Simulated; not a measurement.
The starting structures come from a database of crystals and need not be the phases stable at ambient conditions.

 Where the default PAW files enter, the runs use the earlier of the program's two default sets.

Data:

```xyz
24
Lattice="6.8758 0.0000 0.0000 0.0000 7.0126 0.0000 0.0000 0.0000 7.0117" Properties=species:S:1:pos:R:3 pbc="T T T"
Si     1.7142     4.8747     5.2138
Si     1.7237     1.3684     1.7979
Si     5.1521     2.1379     5.3037
Si     5.1616     5.6442     1.7080
Si     6.8232     6.9816     3.8921
Si     3.4906     3.4753     3.1196
Si     3.3853     0.0310     6.6255
Si     0.0527     3.5373     0.3862
O      6.4724     4.8128     1.2624
O      3.8414     1.3064     5.7493
O      3.0345     2.1999     2.2435
O      0.4035     5.7062     4.7682
O      2.9198     5.8603     5.6357
O      0.5181     2.3540     1.3760
O      6.3578     1.1523     4.8819
O      3.9560     4.6586     2.1298
O      2.1338     0.4241     0.5549
O      1.3041     3.9304     6.4568
O      5.5717     6.5886     2.9509
O      4.7421     3.0823     4.0608
O      5.6596     3.0590     6.5233
O      4.6541     6.5653     0.4884
O      2.2217     3.9536     3.9943
O      1.2162     0.4473     3.0174
```

Space group of this cell: P2_12_12_1. The cell is taken as given.

Transport runs along the normal of the first two printed cell vectors.

No gap correction and no spin-orbit coupling; mid-gap values are interpolated between computed energies.

Q: Compute, with r2SCAN, the band gap and the smallest decay constant κ at mid-gap.

A: Gap 6.38 eV on a 6×4×4 mesh; κ = 0.535 1/Å, at the zone centre.
